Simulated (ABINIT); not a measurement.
ABINIT run on HfSO (P2_13, 12 atoms in the cell): self-consistent single point.

Level of theory: PBEsol, norm-conserving pseudopotentials (PseudoDojo nc-sr-04 PBEsol standard) (plane waves; ABINIT).

```
HfSO
1.0
    5.65966     0.00000     0.00000
    0.00000     5.65966     0.00000
    0.00000     0.00000     5.65966
Hf S O
4 4 4
Direct
  0.67953   0.82047   0.17953
  0.82047   0.17953   0.67953
  0.17953   0.67953   0.82047
  0.32047   0.32047   0.32047
  0.91839   0.41839   0.08161
  0.58161   0.58161   0.58161
  0.41839   0.08161   0.91839
  0.08161   0.91839   0.41839
  0.40489   0.59511   0.09511
  0.09511   0.40489   0.59511
  0.90489   0.90489   0.90489
  0.59511   0.09511   0.40489
```

Reference input (self-consistent single point, DFT, PBEsol, plane waves, norm-conserving pseudopotentials (PseudoDojo nc-sr-04 PBEsol standard)): pseudos = [Hf.upf, S.upf, O.upf]; ecut = 42 Ha; occopt = 1; ngkpt = 3 3 3; nshiftk = 1; shiftk = 0 0 0; potentials = PseudoDojo nc-sr-04 PBEsol standard; nband = 50; kptopt = 1; nstep = 50; tolvrs = 1e-10; diemac = 6. This run's input differs from it in these lines:

```diff
@@ -36,2 +36,3 @@
 diemac 6
+nline 2
 prtwf 0
```

Output, abridged:

```
--- !BeginCycle
solver: {iscf: 7, nstep: 50, nline: 2, wfoptalg: 0, }
tolerances: {tolvrs: 1.00E-10, }
...

     iter   Etot(hartree)      deltaE(h)  residm     vres2
 ETOT  1  -329.52018734294    -3.295E+02 4.579E-01 5.719E+03
 ETOT  2  -331.25648003714    -1.736E+00 2.182E-01 2.588E+04
 ETOT  3  -334.45347148191    -3.197E+00 2.831E-02 8.419E+03
 ETOT  4  -335.75630218208    -1.303E+00 8.973E-03 2.774E+03
 ETOT  5  -336.07100801442    -3.147E-01 4.602E-03 1.184E+03
   [... 19 lines left out ...]
 ETOT 25  -336.36817519272    -9.413E-11 1.044E-04 1.206E-09
 ETOT 26  -336.36817519275    -2.615E-11 1.036E-04 1.094E-10
 ETOT 27  -336.36817519276    -1.188E-11 1.037E-04 2.393E-10
 ETOT 28  -336.36817519276    -2.274E-12 1.026E-04 2.105E-11
 At SCF step   28       vres2   =  2.10E-11 < tolvrs=  1.00E-10 =>converged.

 Cartesian components of stress tensor (hartree/bohr^3)
  sigma(1 1)=  7.64120749E-05  sigma(3 2)=  0.00000000E+00
  sigma(2 2)=  7.64120749E-05  sigma(3 1)=  0.00000000E+00
  sigma(3 3)=  7.64120749E-05  sigma(2 1)=  0.00000000E+00

 ----iterations are completed or convergence reached----

 reduced coordinates (array xred) for   12 atoms
       0.679530000000      0.820470000000      0.179530000000
       0.820470000000      0.179530000000      0.679530000000
       0.179530000000      0.679530000000      0.820470000000
       0.320470000000      0.320470000000      0.320470000000
       0.918390000000      0.418390000000      0.081610000000
       0.581610000000      0.581610000000      0.581610000000
   [... lines left out ...]
 Fermi (or HOMO) energy (eV) =   7.03062   Average Vxc (eV)= -11.51223
   [... lines left out ...]
total_energy        : -3.36368175192762E+02
total_energy_eV     : -9.15304353345798E+03
band_energy         : -3.38856047359230E+01
...

-Cartesian components of stress tensor (GPa)         [Pressure= -2.2481E+00 GPa]
- sigma(1 1)=  2.24812048E+00  sigma(3 2)=  0.00000000E+00
- sigma(2 2)=  2.24812048E+00  sigma(3 1)=  0.00000000E+00
- sigma(3 3)=  2.24812048E+00  sigma(2 1)=  0.00000000E+00

 Calculation completed.
```

The run converged in 28 iterations. Against the reference run the free energy is nearly the same (within 1 meV/atom), the pressure stays at -2.25 GPa, the largest force stays at 0.046 eV/Å and the printed gap on the mesh goes from 2.865 to 2.980 eV. That shift is a numerical artefact, not a change in the material: tolvrs tests only the density, which empty bands don't enter, so the run stopped with the lowest empty band still too high (residm is 1.026E-04 at the last step). For a gap, converge the empty bands too, by a tolerance on the wavefunctions (tolwfr).

The starting cell comes from a database of computed structures (which also holds hypothetical and non-ambient phases and stackings), without a prior relaxation at this level. Spin-orbit coupling is off.

Cost on one core of a shared machine: roughly 5 min.
